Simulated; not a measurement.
A calculation on L1₀ (CuAu-type) FePt returned lattice constant a 2.748 Å, lattice parameter c 3.750 Å, magnetic moment on the Fe site 3.52 μB.

For reference: lattice constant a 2.727 Å (measured, room temperature, not corrected to a static lattice, P4/mmm two-atom cell, a_fct/√2; as tabulated in Sawada et al. (2023), arXiv:2212.12065); lattice parameter c 3.726 Å (measured, room temperature, no zero-point or thermal correction, 0.1 GPa; as tabulated in Sawada et al. (2023), arXiv:2212.12065).

### Question
Which level of theory produced these numbers?
A. B3LYP (VWN-RPA form)
B. PBEsol-D3(BJ)
C. HSE06-D3(BJ)
D. HSE06

### Answer
D, HSE06

The others give: HSE06-D3(BJ) 2.715 Å, 3.697 Å, 3.47 μB; PBEsol-D3(BJ) 2.664 Å, 3.681 Å, 2.83 μB; B3LYP (VWN-RPA form) 2.791 Å, 3.782 Å, 3.43 μB.

Unless a cell is named, each level is at its own relaxed cell (B3LYP (VWN-RPA form) 14.72, HSE06 14.16, HSE06-D3(BJ) 13.63, PBEsol-D3(BJ) 13.07 Å³/atom).

Spin-polarised runs: HSE06-D3(BJ) (parallel moments), PBEsol-D3(BJ) (parallel moments), B3LYP (VWN-RPA form) (parallel moments), HSE06 (parallel moments).

The program's density-functional and Hartree–Fock values are scalar-relativistic unless marked +SOC, with PAW data made under PBE.
